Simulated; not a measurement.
Functionals compared on a constructed model of the (111)A surface of zinc-blende InP, In-terminated, 2x2 Al adatom at H3 (bottom of the slab: 3 H on 4 bottom sites), in the program (plane waves, PAW). The structure was relaxed with PBE; the other rows are single points on it. Cutoff 420 eV (500 eV for r2SCAN).

Set-up: 36 atoms, 13.9 Å thick at the start with caps and adatoms (thin: gaps and levels are the slab's own); mesh 3x3x1; 0.025 eV smearing; dipole correction on; 8 atoms held, the rest relaxed; held to the start's symmetry, so lower structures may exist; no spin, no spin-orbit, no U. In PBE it lies 0.03 eV a 1x1 cell over the lowest computed structure of the same composition (2x2 Al adatom at T4). These notes are the PBE run's.

```csv
functional,gap of the slab on its k-mesh (eV),highest filled level below the top vacuum level (eV),rough cost of the single point
PBE,0.31,4.19,–
r2SCAN,0.59,4.34,roughly 4 core-minutes
```

The program is a code for electronic structure.
